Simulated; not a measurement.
## A self-consistent single point of SrAg3Pd2 (P6/mmm, 6 atoms in the cell) with the unnamed code

Method: PBEsol, PAW files made with PBE (plane waves; the unnamed code).

Input as run:

Unnamed-code input:
```yaml
crystal:
  lattice:
    - [5.54858000, 0.00000000, 0.00000000]
    - [-2.77429000, 4.80521100, 0.00000000]
    - [0.00000000, 0.00000000, 4.55616000]
  atoms:
    - { symbol: Sr, position_ang: [0.00000000, 0.00000000, 0.00000000] }
    - { symbol: Ag, position_ang: [2.77429000, 0.00000000, 2.27808000] }
    - { symbol: Ag, position_ang: [1.38714500, 2.40260550, 2.27808000] }
    - { symbol: Ag, position_ang: [-1.38714500, 2.40260550, 2.27808000] }
    - { symbol: Pd, position_ang: [-0.00000277, 3.20347560, 0.00000000] }
    - { symbol: Pd, position_ang: [2.77429277, 1.60173540, 0.00000000] }
kpoints:
  mp_grid: { grid: [6, 6, 6] }
hamiltonian:
  xc: pbesol
  pseudopotentials: { paw: { folder: ./paw }, kind: paw }
scf:
  occupations: { method: gaussian, width: 0.2 }
output:
  forces: true
  eigenvalues: true
  stress: true
```

Log, with long lists cut:

```
WARN the atoms were moved onto the symmetric positions of the space group found under crystal.symmetry.tolerance 1.0e-5 (fractional …
WARN basis.ecutwfc = 420 eV, the default
WARN dft: RAYON_NUM_THREADS=1 ignored (pool sized by the plan → 1); use --threads N
Pseudopotentials: kind: paw
Pseudopotential: Sr, paw, valence charge 10
Pseudopotential: Ag, paw, valence charge 19
Pseudopotential: Pd, paw, valence charge 18
Crystal: 6 atoms, lattice volume = 121.477 Å³
Basis set: ecut = 420 eV, 2355 PW (Γ), exchange–correlation on 80×80×64 points (8 copies of the dense FFT grid, shifted against one another)
Bands: 62, of which v1, the nominal top of the filled ones, is band 52 counted from 1 (51 counted from 0)
Symmetry: 24 space group operations
Space group: P6/mmm (ITA 191), of the structure as read, at distance tolerance 5.0e-5 Å
k-points: 28 of 216
PAW frozen core: Sr, regenerated for the run's functional, and the local potential with it
PAW frozen core: Ag, regenerated for the run's functional, and the local potential with it
PAW frozen core: Pd, regenerated for the run's functional, and the local potential with it
Initial density: superposition of atomic densities (chi_scale 0.1, normalization cell, long waves kept (reshape's long-wave potential 0.00 eV rms))
Initial wavefunctions: pseudopotential atomic-orbital guess
Eigensolver: davidson
Functional: x = pbesol(κ = 0.804, μ = 0.12345679012345678), c = pbesol(β = 0.046)
SCF iter   1: F=—  HF=-39892.352343 eV  |F-HF|=—  |Δ(HF+E_count)|=         —  Δρ=3.00e-1  dr2=2.07e2  ethr=3.10e-3  ⟨swp⟩=9.7  Hψ=8205  notcnv=0
all-band conjugate gradients solve this SCF's bands
preconditioner: auto → Kerker (q_TF=auto, 2.654 Å⁻¹)
SCF iter   2: F=—  HF=-39877.412448 eV  |F-HF|=—  |Δ(HF+E_count)|=    1.49e1  Δρ=1.06e-1  dr2=2.61e1  ethr=3.10e-3  ⟨swp⟩=3.4  Hψ=3760  notcnv=0  defer=75
SCF iter   3: F=—  HF=-39874.912136 eV  |F-HF|=—  |Δ(HF+E_count)|=    2.50e0  Δρ=3.43e-2  dr2=3.53e0  ethr=3.10e-3  ⟨swp⟩=2.4  Hψ=2463  notcnv=0  defer=80
SCF iter   4: F=—  HF=-39874.452974 eV  |F-HF|=—  |Δ(HF+E_count)|=   4.59e-1  Δρ=1.22e-2  dr2=5.79e-1  ethr=3.10e-3  ⟨swp⟩=1.9  Hψ=1992  notcnv=0  defer=85
SCF iter   5: F=—  HF=-39874.348114 eV  |F-HF|=—  |Δ(HF+E_count)|=   1.05e-1  Δρ=3.58e-3  dr2=6.29e-2  ethr=5.62e-4  ⟨swp⟩=1.4  Hψ=1874  notcnv=0  defer=86
SCF iter   6: F=—  HF=-39874.333399 eV  |F-HF|=—  |Δ(HF+E_count)|=   1.47e-2  Δρ=1.37e-3  dr2=8.03e-3  ethr=6.10e-5  ⟨swp⟩=1.6  Hψ=2063  notcnv=0  defer=84
SCF iter   7: F=—  HF=-39874.331943 eV  |F-HF|=—  |Δ(HF+E_count)|=   1.46e-3  Δρ=8.28e-4  dr2=2.58e-3  ethr=7.80e-6  ⟨swp⟩=1.9  Hψ=1910  notcnv=0  defer=84
SCF iter   8: F=—  HF=-39874.331363 eV  |F-HF|=—  |Δ(HF+E_count)|=   5.81e-4  Δρ=2.49e-4  dr2=1.55e-4  ethr=2.50e-6  ⟨swp⟩=2.2  Hψ=2461  notcnv=0  defer=84
SCF iter   9: F=—  HF=-39874.331344 eV  |F-HF|=—  |Δ(HF+E_count)|=   1.83e-5  Δρ=1.24e-4  dr2=3.54e-5  ethr=1.51e-7  ⟨swp⟩=2.1  Hψ=2525  notcnv=0  defer=84
SCF iter  10: F=—  HF=-39874.331385 eV  |F-HF|=—  |Δ(HF+E_count)|=   4.02e-5  Δρ=2.72e-5  dr2=1.28e-6  ethr=3.43e-8  ⟨swp⟩=2.1  Hψ=2478  notcnv=0  defer=84
SCF iter  11: F=-39874.331385 eV  HF=-39874.331385 eV  |F-HF|=3.22e-8  |Δ(HF+E_count)|=   6.75e-8  Δρ=6.56e-6  dr2=6.71e-8  ethr=9.71e-11  ⟨swp⟩=12.4  Hψ=9677  notcnv=0
SCF 1 converged in 11 iterations: F = -39874.331385 eV  dr2 = 6.71e-8
SCF converged after 11 iterations
Free energy (F): -39874.331385 eV
Harris-Foulkes:  -39874.331385 eV  (|F-HF|=3.22e-8)
Internal energy: -39874.287300 eV  (E = F + TS)
E sigma→0 (E₀):  -39874.309342 eV
Entropy (-TS):   -0.044085 eV (-7.347 meV/atom)
Fermi energy:    13.928240 eV
--- Per-component energies (eV) ---
  E_band       = -1392.420980
  E_kinetic    = 2535.697460
  E_local      = -14029.075693  (includes V_loc(G=0)·N_el)
  E_nonlocal   = 1083.952888
  E_hartree    = 6261.631674
  E_xc         = -922.874041
  E_vxc        = -1106.904922  (∫ρ·V_xc dr)
  E_paw        = -21795.479178  (= ΣΔE_a)
  E_vpaw       = -2399.369799  (= ΣTr[D̂ρ^β])
  E_aug_tail   = 0.001501  (compensation charges beyond the density's cutoff)
  E_ewald      = -13009.849529
  E_core_change = 1.707619  (= ΣΔE_core)
  E_smearing   = -0.044085  (= −TS)
  E_closure    = 0.000000  (closes the sum)
  Σ components = -39874.331385   (vs F -39874.331385, Δ=0.00e0)
--- Forces (eV/Å), atoms counted from 1 ---
  atom   1  Sr     0.00000000     0.00000000     0.00000000
   [... zero for the other atoms too ...]
  max |Σ_I F_I| component: 4.63e-18 eV/Å
--- Stress (GPa, compression-positive) ---
       -2.673824       0.000000       0.000000
        0.000000      -2.673824       0.000000
        0.000000       0.000000      -3.733902
  P = ⅓ Tr σ = -3.0272 GPa (-30.272 kbar)
  The stress holds the Pulay correction. Without it, at fixed plane waves, as pw.x and ABINIT print it: P = -3.0731 GPa
--- Band table (eV; the first three rows and the last of 28) ---
  k-point 0: bands = ["-77.8114", "-77.7958", "-77.7958", "-69.6123", "-69.6093", "-41.4079", "-41.3386", "-41.3386", "-41.2828", "-41.2621", "-41.2621", "-41.2498", "-41.2243", "-41.2243", "-35.4495", "-35.4482", "-35.3571", "-35.3571", "-35.3298", [...]
  k-point 1: bands = ["-77.8114", "-77.7958", "-77.7958", "-69.6123", "-69.6093", "-41.4082", "-41.3386", "-41.3386", "-41.2823", "-41.2622", "-41.2622", "-41.2498", "-41.2242", "-41.2242", "-35.4504", "-35.4476", "-35.3568", "-35.3568", "-35.3299", [...]
  k-point 2: bands = ["-77.8114", "-77.7958", "-77.7958", "-69.6123", "-69.6093", "-41.4089", "-41.3386", "-41.3386", "-41.2813", "-41.2626", "-41.2626", "-41.2498", "-41.2242", "-41.2242", "-35.4524", "-35.4464", "-35.3562", "-35.3562", "-35.3301", [...]
  k-point 27: bands = ["-77.8036", "-77.8036", "-77.7958", "-69.6108", "-69.6108", "-41.3387", "-41.3387", "-41.3146", "-41.2726", "-41.2726", "-41.2718", "-41.2718", "-41.2627", "-41.2485", "-35.4495", "-35.4495", "-35.3585", "-35.3431", [...]
```

The run converged in 11 iterations.

The starting cell comes from a database of computed structures (which also holds hypothetical and non-ambient phases and stackings), without a prior relaxation at this level. Spin polarisation is off. With a pressure of about -3 GPa the cell is away from its equilibrium volume at this level. The unnamed code's pressure includes its estimate of the finite-basis (Pulay) stress.
